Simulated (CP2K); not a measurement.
A user runs CP2K on a (100) slab of ScAl3 (cut from a parent of space group no. 221; 8 atoms in the cell) and asks whether the run is sound. The aim is a self-consistent single point with DFT revPBE, GPW, DZVP-MOLOPT-SR-GTH basis, GTH-PBE potentials (GTH_POTENTIALS).

Cell that was meant: a = 4.0878 Å, b = 4.0878 Å, c = 20.1317 Å, α = 90.00°, β = 90.00°, γ = 90.00°.

Part of the input:

```
  &END DFT
  &SUBSYS
    &CELL
      ABC 4.08781000 4.08781000 9.24100800
      ALPHA_BETA_GAMMA 90.00000000 90.00000000 90.00000000
      PERIODIC XYZ
    &END CELL
    &COORD
      SCALED
      Sc       0.99792100     0.99996600     0.38677700
      Sc       0.99212200     0.00358000     0.82739100
      Al       0.00049800     0.49304500     0.16232000
      Al       0.48208600     0.48136800     0.38535000
      Al       0.49746300     0.02046900     0.17191400
      Al       0.01580900     0.50302600     0.61093300
      Al       0.49883900     0.49271300     0.83768000
      Al       0.51526300     0.00583300     0.60772400
    &END COORD
    &KIND Sc
      BASIS_SET DZVP-MOLOPT-SR-GTH-q11
```

Output, abridged:

```
 GLOBAL| Method name                                                        CP2K
   [... lines left out ...]
                        No outer SCF

 Extrapolation method: initial_guess

 Number of electrons:                                                         40
 Number of occupied orbitals:                                                 20
 Number of molecular orbitals:                                                28

 Number of orbital functions:                                                130
 Number of independent orbital functions:                                    130
 SCF WAVEFUNCTION OPTIMIZATION

  Step     Update method      Time    Convergence         Total energy    Change
     1 NoMix/Diag. 0.30E+00      -     2.16251921      -107.0849409046 -1.07E+02
     2 Broy./Diag. 0.30E+00      -     0.09220111      -105.7215651351  1.36E+00
     3 Broy./Diag. 0.30E+00      -     0.05244183      -106.0925038694 -3.71E-01
     4 Broy./Diag. 0.30E+00      -     0.04527023      -106.0398024610  5.27E-02
     5 Broy./Diag. 0.30E+00      -     0.00598958      -105.9891816054  5.06E-02
     6 Broy./Diag. 0.30E+00      -     0.00259319      -105.8739416971  1.15E-01
   [... 7 lines left out ...]
    14 Broy./Diag. 0.30E+00      -     0.00000125      -105.8794558991 -5.61E-05
    15 Broy./Diag. 0.30E+00      -     0.00000075      -105.8794518510  4.05E-06
    16 Broy./Diag. 0.30E+00      -     0.00000028      -105.8794445600  7.29E-06
    17 Broy./Diag. 0.30E+00      -     0.00000005      -105.8794440627  4.97E-07
  *** SCF run converged in    17 steps ***

  Overlap energy of the core charge distribution:               0.00000000000000
  Self energy of the core charge distribution:               -211.16810127073165
  Core Hamiltonian energy:                                     50.52883228565785
  Hartree energy:                                              71.93298115324197
  Exchange-correlation energy:                                -17.17300198530158
  Smearing free energy correction:                             -0.00015424546235
  Fermi energy:                                                 0.24243608862249

  Total energy:                                              -105.87944406274254

 ENERGY| Total FORCE_EVAL ( QS ) energy [hartree]           -105.879443717169920

   [... lines left out ...]
 STRESS|                        x                   y                   z
 STRESS|      x       -1.38034498198E+04   2.30708610783E+02   1.42578259115E+03
 STRESS|      y        2.30708610783E+02  -1.70391390229E+04  -4.83569265459E+02
 STRESS|      z        1.42578259115E+03  -4.83569265459E+02   1.32605998560E+04
 STRESS| 1/3 Trace                                            -5.86066299558E+03
```

Question: Is this run sound? If not, what is wrong?

Answer: The run is not sound. The fault is too little vacuum between periodic images. Layers that are a few Å apart interact, so the cell no longer models an isolated surface or sheet. To fix it, widen the vacuum. The run converged in 17 iterations without an error; against the sound input the free energy falls by 124 meV/atom and the largest force goes from 0.768 to 1.196 eV/Å.

An input that runs soundly differs in these lines (not the only fix; some lines may just follow from the change or write a value another way):
```diff
-      ABC 4.08781000 4.08781000 9.24100800
+      ABC 4.08781000 4.08781000 20.13170000
-      Sc       0.99792100     0.99996600     0.38677700
-      Sc       0.99212200     0.00358000     0.82739100
-      Al       0.00049800     0.49304500     0.16232000
-      Al       0.48208600     0.48136800     0.38535000
-      Al       0.49746300     0.02046900     0.17191400
-      Al       0.01580900     0.50302600     0.61093300
-      Al       0.49883900     0.49271300     0.83768000
-      Al       0.51526300     0.00583300     0.60772400
+      Sc      -0.00207900    -0.00003400     0.44859600
+      Sc      -0.00787800     0.00358000     0.65085000
+      Al       0.00049800     0.49304500     0.34556400
+      Al       0.48208600     0.48136800     0.44794100
+      Al       0.49746300     0.02046900     0.34996800
+      Al       0.01580900     0.50302600     0.55149000
+      Al       0.49883900     0.49271300     0.65557300
+      Al       0.51526300     0.00583300     0.55001700
```

With that input, the run converged in 37 iterations: free energy E − TS -2880.1356 eV; Fermi level (on the code's own zero) 0.90 eV; pressure averaged over the cell with its vacuum -0.24 GPa; largest force (vector length) 0.768 eV/Å (DFT revPBE, GPW, DZVP-MOLOPT-SR-GTH basis, GTH-PBE potentials (GTH_POTENTIALS)).

On the sound input: the starting cell comes from a database of computed structures (which also holds hypothetical and non-ambient phases and stackings), without a prior relaxation at this level. The slab is cut from that crystal, and its faces are unrelaxed. Its atoms were displaced at random. The two faces of this cut differ, and no dipole correction was used. Values carry the incompleteness of an atom-centred basis. The potentials were made for another functional than the one used.
